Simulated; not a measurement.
A bare wurtzite CdS nanowire along [0001], 12 atoms a period, off equilibrium:

```xyz
12
Lattice="15.5000 0.0000 0.0000 0.0000 16.0000 0.0000 0.0000 0.0000 6.8500" Properties=species:S:1:pos:R:3 pbc="T T T"
Cd     5.6450     6.7847     0.0000
S      5.6450     6.7847     2.5756
Cd     5.6450     9.2153     3.4250
S      5.6450     9.2153     6.0006
Cd     7.7500     5.5694     3.4250
S      7.7500     5.5694     6.0006
Cd     7.7500    10.4306     0.0000
S      7.7500    10.4306     2.5756
Cd     9.8550     6.7847     0.0000
S      9.8550     6.7847     2.5756
Cd     9.8550     9.2153     3.4250
S      9.8550     9.2153     6.0006
```

All values below come from PBE (plane waves to 420 eV, PAW). Mesh 1×1×6. No spin polarisation, so a magnetic state wasn't tested. Isolated but for its images some 11 Å away. An idealised model, cut from the bulk lattice. Fermi–Dirac width 0.02 eV.

Problem. What forces act on the atoms (eV/Å, in the order given)?

Solution. 
```csv
atom,Fx,Fy,Fz
Cd1,1.105,0.638,0.445
S2,-0.525,-0.303,-0.445
Cd3,1.105,-0.638,0.445
S4,-0.525,0.303,-0.445
Cd5,0.000,1.276,0.445
S6,0.000,-0.607,-0.445
Cd7,0.000,-1.276,0.445
S8,0.000,0.607,-0.445
Cd9,-1.105,0.638,0.445
S10,0.525,-0.303,-0.445
Cd11,-1.105,-0.638,0.445
S12,0.525,0.303,-0.445
```
